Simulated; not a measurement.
Functionals compared on H on the 1x1 (0001) surface of MoP (cut with top plane Mo), one in a 2x2 cell, started at the site 'hollow Mo-Mo-Mo', in the program (plane waves, PAW). The structure was relaxed with PBE; the other rows are single points on it, each with its references at the same level. Cutoff 420 eV.

Model: 29-atom slab, 9.4 Å thick at the start under the adsorbate (thin: gaps and levels are the slab's own), 5x5x1 mesh, Fermi-Dirac 0.1 eV, dipole correction, 12 atoms held, the rest relaxed; held to the start's symmetry, so lower structures may exist; no spin, no spin-orbit, no U, no dispersion correction. At the end it is bonded to 3 Mo. In PBE it is, or lies within 0.03 eV of, the lowest of the starts that converged. These notes are the PBE run's. Adsorption energies are against ½ H2(g). A negative adsorption energy means that the adsorbate is more stable on the surface than in its reference.

```tsv
functional	adsorption energy (eV)	work function of the top face (eV)	change of the work function (eV)	rough cost of the single point
PBE	-0.83	4.21	0.08	–
RPBE	-0.69	4.03	0.07	roughly 60 core-seconds
```

The program is a first-principles code.
